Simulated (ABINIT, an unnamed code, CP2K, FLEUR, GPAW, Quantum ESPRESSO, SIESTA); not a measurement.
**Code comparison for Os (P-1, 2 atoms in the cell)**

Self-consistent single point, at a second geometry (atoms moved at random). First geometry:

```yaml
crystal:
  lattice:
    - [1.36500, -2.36425, 0.00000]
    - [1.36500, 2.36425, 0.00000]
    - [0.00000, 0.00000, 4.32000]
  atoms:
    - { symbol: Os, position: [0.33333, 0.66667, 0.25000] }
    - { symbol: Os, position: [0.66667, 0.33333, 0.75000] }
```

Second geometry:
```yaml
crystal:
  lattice:
    - [1.36500, -2.36425, 0.00000]
    - [1.36500, 2.36425, 0.00000]
    - [0.00000, 0.00000, 4.32000]
  atoms:
    - { symbol: Os, position: [0.33655, 0.64605, 0.26003] }
    - { symbol: Os, position: [0.66345, 0.35395, 0.73998] }
```

Shared settings, as the unnamed code writes them: kpoints.mp_grid.grid = 11 11 6; scf.occupations.method = gaussian; scf.occupations.width = 0.01 Ry. Potentials and cutoffs stand in the table.

```
code                                                                                                                                model  ΔF from the first geometry (meV/atom)  pressure (GPa)  largest force (eV/Å)           cutoff
----------------  -----------------------------------------------------------------------------------------------------------------------  -------------------------------------  --------------  --------------------  ---------------
SIESTA            GGA PBE, numerical atomic orbitals DZP, PseudoDojo PBE standard norm-conserving potentials (rewritten from UPF to PSML)                                   76.9           16.67                 2.325      grid 350 Ry
FLEUR                                                                        PBE, all-electron FLAPW (FLEUR), scalar-relativistic valence                                      –               –                 1.992  Kmax 4.3 1/bohr
ABINIT                                                                                                        PBE, PAW (JTH v2.0 PBE PAW)                                   65.9           13.00                 1.932            20 Ha
CP2K                                                              PBE, GPW, DZVP-MOLOPT-SR-GTH basis, GTH-PBE potentials (GTH_POTENTIALS)                                   65.9            8.59                 1.927      grid 500 Ry
unnamed                                                                                                            PBE, default PAW files                                   66.0           12.74                 1.934          30.9 Ry
Quantum ESPRESSO                                                                        PBE, SSSP 1.1.2 efficiency (PBE) pseudopotentials                                   66.1           12.51                 1.937            40 Ry
GPAW                                                                                         PBE, GPAW PAW datasets PBE (gpaw-data 1.0.1)                                   65.1           10.34                 1.902           550 eV
```

A dash marks a value that a program does not give, or that is left out as unsure.

On the unnamed code's run: spin-orbit coupling is off. Spin polarisation is off.

The spread over the programs that give each value: ΔF from the first geometry within 11.8 meV/atom; pressure within 8.08 GPa; largest force within 0.423 eV/Å.

SIESTA and CP2K use small atom-centred bases, whose incompleteness enters pressures, forces and empty levels differently from a plane-wave cutoff. FLEUR treats all electrons, but the usual bases taken here (sphere radii, linearisation, local orbitals, empty states) were not tested for convergence, so the values are no reference for the others. The unnamed code's pressure is given at a fixed set of plane waves, as the other plane-wave codes print theirs; with its correction for the finite basis it is 12.83 GPa. In the pressure, SIESTA (by 4.04), CP2K (by 4.04) and GPAW (by 2.29) lie more than 1 GPa from the median of the plane-wave programs. In the force vectors, SIESTA (by 0.421) lies more than 0.08 eV/Å from the median of the plane-wave programs.

The starting cell has typed, rounded lattice constants, without a prior relaxation at this level. For this run, on top of that: atoms moved at random.

Left out of this page: Elk (not drawn, or without a comparable value).

Keys are those of the unnamed code.
